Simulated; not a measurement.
Take PbI2 in the CdI2 type structure (space group P-3m1, No. 164; a = 4.5590 Å, c = 6.9727 Å) as the base.

(Cell as relaxed with PBE-D3(BJ).)

Levels (PAW): PBE-D3(BJ) (420 eV, scalar-relativistic without spin-orbit coupling); r2SCAN+rVV10 (500 eV, scalar-relativistic without spin-orbit coupling).

Each level relaxes its own structure.

```tsv
quantity	PBE-D3(BJ)	r2SCAN+rVV10
volume per atom	41.84 Å³	___
lattice parameter a	4.559 Å	___
lattice parameter c	6.973 Å	___
band gap	2.18 eV	___
gap character	direct at A	___
electron mass	1.0 mₑ along k, 0.23 mₑ across	___
hole mass	0.59 mₑ along k, 0.74 mₑ across	___
```

Problem. What does r2SCAN+rVV10 give?

Solution. 
- volume per atom, r2SCAN+rVV10: 42.34 Å³
- lattice parameter a, r2SCAN+rVV10: 4.560 Å
- lattice parameter c, r2SCAN+rVV10: 7.054 Å
- band gap, r2SCAN+rVV10: 2.58 eV
- gap character, r2SCAN+rVV10: direct at A
- electron mass, r2SCAN+rVV10: 1.3 mₑ along k, 0.24 mₑ across
- hole mass, r2SCAN+rVV10: 0.61 mₑ along k, 1.0 mₑ across

PBE-D3(BJ)'s volume per atom lies 0.50 Å³ below r2SCAN+rVV10's (1.2 %); PBE-D3(BJ)'s lattice parameter c lies 0.081 Å below r2SCAN+rVV10's (1.2 %); PBE-D3(BJ)'s band gap lies 0.40 eV below r2SCAN+rVV10's; the two agree on the gap character. Neither level is exact; r2SCAN+rVV10 is the comparison here, not a measurement.

Spin-orbit coupling, missing from the scalar runs, can matter with I and Pb. Masses are band curvatures over ±0.01 Å⁻¹ around the edge. Along k means along the line from Γ to the band edge. Whether these cells are dynamically stable was not tested.
